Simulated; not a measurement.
Consider interstitial H in AlRu (Pm-3m), neutral cell. Method: PBE, PAW (plane waves to 420 eV).

Cell of 54 host sites held at the relaxed PBE lattice; a 2×2×2 k-point mesh shifted by half a step; Fermi-Dirac width 0.10 eV, spin-restricted; finite-size errors left in. No zero-point or tunnelling terms. Sites that were not tried may lie lower.

Barriers: single points on a 3×3×3 k-point mesh shifted by half a step at the bands' geometries.

Relaxed starting cell (atoms counted from 1):

```yaml
crystal:
  lattice:
    - [9.01499, 0.00000, 0.00000]
    - [0.00000, 9.01499, 0.00000]
    - [0.00000, 0.00000, 9.01499]
  atoms:
    - { symbol: Al, position: [0.99951, 0.99996, 0.00041] }
    - { symbol: Al, position: [0.99951, 0.98772, 0.32812] }
    - { symbol: Al, position: [0.99951, 0.99885, 0.66848] }
    - { symbol: Al, position: [0.99951, 0.33376, 0.00041] }
    - { symbol: Al, position: [0.99951, 0.34600, 0.32812] }
    - { symbol: Al, position: [0.99951, 0.33487, 0.66848] }
    - { symbol: Al, position: [0.99951, 0.66686, 0.99934] }
    - { symbol: Al, position: [0.99951, 0.66686, 0.33308] }
    - { symbol: Al, position: [0.99951, 0.66686, 0.66773] }
    - { symbol: Al, position: [0.33281, 0.00119, 0.00083] }
    - { symbol: Al, position: [0.33277, 0.99940, 0.33345] }
    - { symbol: Al, position: [0.33417, 0.99917, 0.66798] }
    - { symbol: Al, position: [0.33281, 0.33253, 0.00083] }
    - { symbol: Al, position: [0.33276, 0.33432, 0.33345] }
    - { symbol: Al, position: [0.33417, 0.33455, 0.66798] }
    - { symbol: Al, position: [0.33443, 0.66686, 0.99919] }
    - { symbol: Al, position: [0.33320, 0.66686, 0.33404] }
    - { symbol: Al, position: [0.33340, 0.66686, 0.66756] }
    - { symbol: Al, position: [0.66621, 0.00119, 0.00083] }
    - { symbol: Al, position: [0.66626, 0.99940, 0.33345] }
    - { symbol: Al, position: [0.66485, 0.99917, 0.66797] }
    - { symbol: Al, position: [0.66621, 0.33253, 0.00083] }
    - { symbol: Al, position: [0.66625, 0.33432, 0.33345] }
    - { symbol: Al, position: [0.66485, 0.33456, 0.66798] }
    - { symbol: Al, position: [0.66459, 0.66686, 0.99919] }
    - { symbol: Al, position: [0.66582, 0.66686, 0.33404] }
    - { symbol: Al, position: [0.66562, 0.66686, 0.66756] }
    - { symbol: Ru, position: [0.16525, 0.16686, 0.16807] }
    - { symbol: Ru, position: [0.17063, 0.16686, 0.50278] }
    - { symbol: Ru, position: [0.16620, 0.16686, 0.83402] }
    - { symbol: Ru, position: [0.16786, 0.50187, 0.16506] }
    - { symbol: Ru, position: [0.16646, 0.50088, 0.50098] }
    - { symbol: Ru, position: [0.16654, 0.50020, 0.83395] }
    - { symbol: Ru, position: [0.16786, 0.83185, 0.16506] }
    - { symbol: Ru, position: [0.16646, 0.83284, 0.50098] }
    - { symbol: Ru, position: [0.16654, 0.83352, 0.83395] }
    - { symbol: Ru, position: [0.49951, 0.16686, 0.16798] }
    - { symbol: Ru, position: [0.49951, 0.16686, 0.49974] }
    - { symbol: Ru, position: [0.49951, 0.16686, 0.83466] }
    - { symbol: Ru, position: [0.49951, 0.49996, 0.16711] }
    - { symbol: Ru, position: [0.49951, 0.50065, 0.50033] }
    - { symbol: Ru, position: [0.49951, 0.49979, 0.83416] }
    - { symbol: Ru, position: [0.49951, 0.83376, 0.16711] }
    - { symbol: Ru, position: [0.49951, 0.83307, 0.50034] }
    - { symbol: Ru, position: [0.49951, 0.83393, 0.83416] }
    - { symbol: Ru, position: [0.83377, 0.16686, 0.16807] }
    - { symbol: Ru, position: [0.82839, 0.16686, 0.50278] }
    - { symbol: Ru, position: [0.83282, 0.16686, 0.83402] }
    - { symbol: Ru, position: [0.83116, 0.50187, 0.16506] }
    - { symbol: Ru, position: [0.83256, 0.50088, 0.50098] }
    - { symbol: Ru, position: [0.83248, 0.50020, 0.83395] }
    - { symbol: Ru, position: [0.83116, 0.83185, 0.16506] }
    - { symbol: Ru, position: [0.83256, 0.83284, 0.50098] }
    - { symbol: Ru, position: [0.83248, 0.83352, 0.83395] }
    - { symbol: H, position: [0.99952, 0.16686, 0.42706] }
```

End state 1 differs by these moves (Å; atoms that move under 0.08 Å are left out):

```
atom  element     Δx    Δy     Δz
----  -------  -----  ----  -----
55          H  -0.84  0.00  -0.84
```

Q: What is the computed forward and backward barriers to end state 1 (PBE, PAW)?

A: forward 0.19 eV, backward 0.19 eV; at the saddle point atom 55 has neighbours 2 Al at 1.78; Ru at 1.69, 2 Ru at 2.11 Å. The saddle point's order was not checked, and it lies on a symmetry element of the cell, where a band can be held.
